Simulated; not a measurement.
System: Si3Ru2 (Pbcn, No. 60). Method: r²SCAN (plane waves, PAW).

Numerical settings: plane-wave cutoff 560 eV, 4×4×6 k mesh (along the axes of the cell as run), Fermi–Dirac smearing 0.01 eV, no spin polarisation, scalar-relativistic PAW data made under PBE.

Cell (relaxed at this level):

```
Ru2Si3
1.0
   11.08428     0.00000     0.00000
    0.00000     8.94644     0.00000
    0.00000     0.00000     5.53667
Si Ru
24 16
Direct
  0.36725   0.10288   0.60354
  0.63275   0.89712   0.39646
  0.13275   0.39712   0.10354
  0.86725   0.60288   0.89646
  0.86725   0.39712   0.39646
  0.13275   0.60288   0.60354
  0.63275   0.10288   0.89646
  0.36725   0.89712   0.10354
  0.17923   0.06311   0.91314
  0.82077   0.93689   0.08686
  0.32077   0.43689   0.41314
  0.67923   0.56311   0.58686
  0.67923   0.43689   0.08686
  0.32077   0.56311   0.91314
  0.82077   0.06311   0.58686
  0.17923   0.93689   0.41314
  0.42611   0.70614   0.55725
  0.57389   0.29386   0.44275
  0.07389   0.79386   0.05725
  0.92611   0.20614   0.94275
  0.92611   0.79386   0.44275
  0.07389   0.20614   0.55725
  0.57389   0.70614   0.94275
  0.42611   0.29386   0.05725
  0.50000   0.92386   0.75000
  0.50000   0.07614   0.25000
  0.00000   0.57614   0.25000
  0.00000   0.42386   0.75000
  0.50000   0.46007   0.75000
  0.50000   0.53993   0.25000
  0.00000   0.03993   0.25000
  0.00000   0.96007   0.75000
  0.25435   0.31230   0.76282
  0.74565   0.68770   0.23718
  0.24565   0.18770   0.26282
  0.75435   0.81230   0.73718
  0.75435   0.18770   0.23718
  0.24565   0.81230   0.76282
  0.74565   0.31230   0.73718
  0.25435   0.68770   0.26282
```

Question: What does this level give for the band gap?

Answer: 
- band gap: 0.66 eV (on the SCF k mesh)

Note: the relaxation could not lower the start's symmetry, so the cell can be a saddle point above a distorted one.

Spin–orbit coupling is not included.

The computed numbers hold no vibrational or temperature effects.

Computing time: about 60 core-minutes (a rough figure).
